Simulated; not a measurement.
Consider LaCuSeO (space group P4/nmm, No. 129; a = 4.016 Å, c = 8.637 Å).

Method: PBEsol (PAW; 420 eV plane waves; scalar-relativistic without spin-orbit coupling).

Carriers are added at fixed cell with a uniform background; the Fermi–Dirac width is that of 300 K.

One change was made to it. Results:

| quantity | base | after |
|---|---|---|
| gap between the host's bands | 1.42 eV | 1.57 eV |
| largest internal atomic displacement | – | 0.037 Å |
| Fermi level relative to the doped band's edge (positive inside the band; to 0.05 eV) | – | +0.35 eV |
| gap character | direct at Γ | direct at Γ |

Question: What was done to the base?
A) holes 2.0×10^21 cm⁻³
B) holes 3.0×10^21 cm⁻³
C) electrons 2.0×10^21 cm⁻³
D) holes 1.0×10^22 cm⁻³

Answer: B, holes 3.0×10^21 cm⁻³. For comparison, the gap between the host's bands in the other runs: holes 2.0×10^21 cm⁻³ gives 1.52 eV; holes 1.0×10^22 cm⁻³ gives 1.88 eV; electrons 2.0×10^21 cm⁻³ gives 1.42 eV.

Carriers are added with a uniform compensating background; total energy and stress of such cells depend on the potential's zero and are not compared; many-body gap narrowing is missing at this level. No phonon test of stability was made. No Hubbard U is applied. All final runs are without spin polarisation.
